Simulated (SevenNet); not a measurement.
**Tetragonal perovskite PbTiO3**

The numbers are results of the machine-learned potential SevenNet-l3i5 (trained on PBE and PBE+U data), not measurements.

Cell (relaxed at this level):

```yaml
crystal:
  lattice:
    - [3.84130, 0.00000, 0.00000]
    - [0.00000, 3.84130, 0.00000]
    - [0.00000, 0.00000, 4.79285]
  atoms:
    - { symbol: Ti, position: [0.50000, 0.50000, 0.51509] }
    - { symbol: Pb, position: [0.00000, 0.00000, 0.95569] }
    - { symbol: O, position: [0.50000, 0.50000, 0.15046] }
    - { symbol: O, position: [0.00000, 0.50000, 0.62638] }
    - { symbol: O, position: [0.50000, 0.00000, 0.62638] }
```

```yaml
lattice_parameter_a: 3.841 Å
c axis length: 4.793 Å
```

Measured, for comparison: lattice constant a 3.88 Å, lattice parameter c 4.155 Å (0 K, extrapolated to 0 K; as tabulated in Zhang et al. (2017), arXiv:1702.04817). Computed (rounded) less measured: lattice constant a -1.0 %, lattice parameter c +15.4 %.

A machine-learned potential is trained on density-functional data: it inherits that level's misses and adds fitting errors of its own.

Note: the model gives imaginary modes for this phase (in the spectrum interpolated from a supercell); the model's c/a of 1.25 is far from the 1.06 of the starting cell; this model's volume lies 12 % above that of the starting cell (a measured, published or database cell).
